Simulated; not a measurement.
Starting structure for a slab of composition AlN (4 atoms a cell, 3.3 Å from the lowest to the highest atom), a constructed model, named by its composition alone, at the in-plane lattice given.

```
CELL_PARAMETERS angstrom
      3.13000     0.00000     0.00000
     -1.56500     2.71066     0.00000
      0.00000     0.00000    20.50000
ATOMIC_POSITIONS crystal
  Al 0.33333 0.66667 0.39024
  N  0.66667 0.33333 0.39024
  Al 0.33333 0.66667 0.55122
  N  0.66667 0.33333 0.55122
```

All values below come from PBE with D3(BJ) dispersion (plane waves to 420 eV, PAW).

Set-up: 4 atoms; mesh 9x9x1; 0.025 eV smearing; dipole correction on; all atoms relaxed; held to the start's symmetry, so lower structures may exist; no spin, no spin-orbit, no U.

Task: Where do the atoms end up after relaxation, and how much energy is released?

Result: the energy falls by 0.100 eV. Largest moves (Å, atoms counted from 1):

```csv
atom,Δx,Δy,Δz
N4,0.00,0.00,0.30
N2,0.00,0.00,-0.30
Al1,0.00,0.00,-0.29
Al3,0.00,0.00,0.29
```

Path of the relaxation:

```
step  E − E_final (eV)
----  ----------------
1                0.100
2                0.009
3                0.002
4                0.000
```
